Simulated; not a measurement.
# KCl: strain along the normal

KCl (rock salt, Fm-3m, 32.484 Å³/atom at rest) under an equal strain ε in the (111) plane with the normal axis free, as in a coherent film. PBE in a plane-wave DFT program (PAW, default set), 420 eV, 9×9×9 Γ-centred mesh, Fermi-Dirac smearing 0.05 eV; ions are relaxed within the symmetry of each cell.

Here s stands for strain and y for normal strain.

```csv
strain (%),normal strain (%)
-2.50,?
-1.25,1.17
-0.83,0.78
-0.42,0.40
0.00,0.00
0.42,-0.39
0.83,-0.78
1.25,-1.18
```

Taking a straight line for y over the 7 complete rows: Means: s 0, y 0.000. About the means, the sum of products is -4.5641 and the sum of squares of s is 4.8556; the slope is their ratio. Least squares gives y = 0.000 - 0.9400·s. Residuals (row less fit): -0.005, 0.000, 0.005, 0.000, 0.005, 0.000, -0.005; standard error 0.004 (degrees of freedom: 5). The slope, -0.94 ± 0.00, is the elastic response of the normal axis.

What does the fit predict for y at s = -2.50, and how far is the calculated value from it?

y = 0.000 - 0.9400 × (-2.50) = 2.350%. The calculation gives 2.33%, 0.020% below the prediction (0.6 % of the range of y in the table). The row lies outside the fitted rows, so this is an extrapolation. The fitted rows scatter only by rounding.

One order more, fitted to all 13 runs of the series, follows each within 0.01, so the miss is the next term of a smooth law. Rows are the converged runs of the series near zero and its far end; series whose fitted rows scatter by over a few per cent of the range, as at a crossing or softening among them, aren't shown in this form. Most that stay on the fit to the last digits aren't either.
